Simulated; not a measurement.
# A computed series for TaC: response to strain

Take TaC in the rock salt structure (space group Fm-3m, No. 225) as the base.

```
TaC
1.0
    0.00000     2.23115     2.23115
    2.23115     0.00000     2.23115
    2.23115     2.23115     0.00000
C Ta
1 1
Direct
  0.00000   0.00000   0.00000
  0.50000   0.50000   0.50000
```

Cartesian axes are those of the cell as printed.

Strains are applied to the cell and any free atomic positions relax; under biaxial strain the out-of-plane vector relaxes too.

Computed with r2SCAN (PAW; 500 eV plane waves; no spin-orbit coupling).

Notes on the quantities. pressure: mean of the normal stresses, compression positive; energy relative to the base: free energy F.

```tsv
variant	pressure	energy relative to the base	volume per atom
base	0.0 GPa	0 meV/atom	11.11 Å³
biaxial strain +2.94 %, plane normal [111], relaxed out of plane	(withheld)	+36 meV/atom	(withheld)
isotropic strain −1.01 %	11.0 GPa	+11 meV/atom	10.77 Å³
isotropic strain −0.18 %	1.9 GPa	+0.3 meV/atom	11.05 Å³
isotropic strain +0.60 %	-5.9 GPa	+3.7 meV/atom	11.31 Å³
isotropic strain +2.92 %	-24.4 GPa	+82 meV/atom	12.11 Å³
isotropic strain +4.74 %	-35.2 GPa	+0.205 eV/atom	12.76 Å³
uniaxial strain ε_yy = +1.67 %	-5.2 GPa	(withheld)	11.29 Å³
uniaxial strain ε_zz = +2.41 %	-7.3 GPa	+13 meV/atom	11.37 Å³
tensor shear ε_yz = −1.99 %	0.2 GPa	+9.9 meV/atom	11.10 Å³
```

### Question
Some entries are withheld; estimate them.

### Answer

- biaxial strain +2.94 %, plane normal [111], relaxed out of plane, pressure: -11.5 GPa
- biaxial strain +2.94 %, plane normal [111], relaxed out of plane, volume per atom: 11.52 Å³
- uniaxial strain ε_yy = +1.67 %, energy relative to the base: +6.6 meV/atom

Without a gap, meshes like the base's 18×18×18 leave anisotropic stresses uncertain by several tenths of a GPa, and small strain energies with them. Stability against distortions was not tested. All final runs are without spin polarisation. An odd electron count without spin: TaC.
